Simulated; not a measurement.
# Exchange hop of the Sc-vacancy pair in fcc Al, neutral cell

Consider Sc-vacancy pair (Sc on one host Al site, one Al site vacant) in fcc Al, neutral cell. These are PBE, PAW (plane waves to 420 eV) values and carry that method's errors.

Settings: 32 host sites, the relaxed PBE lattice, a 3×3×3 k-point mesh shifted by half a step, smearing 0.10 eV, spin-restricted, no image-charge correction. Static, classical nuclei. Forms of the defect that were not tried may lie lower.

Barriers: single points on a 5×5×5 k-point mesh shifted by half a step at the bands' geometries.

| Route | Start site over the lowest site run (eV) | Hop (Å) | Forward barrier (eV) | Backward barrier (eV) | Neighbours at the start | Neighbours at the saddle | Saddle order | Forward, on the band's own sampling (eV) |
|---|---|---|---|---|---|---|---|---|
| Sc and the vacancy change places (Sc-vacancy distance between ideal sites 2.86 Å throughout) | 0.00 | 2.65 | 0.73 | 0.73 | 4 Al at 2.87, 2 Al at 2.89, 4 Al at 2.92, Al at 2.97 Å | 4 Al at 2.76, 4 Al at 3.12 Å | not checked, on a symmetry element | 0.78 |

Paths come from climbing-image nudged elastic band runs.  A band can be held on a symmetry element, so unchecked saddle points there may be too high.

The whole set of runs took around 0.6 core-hours (rough).
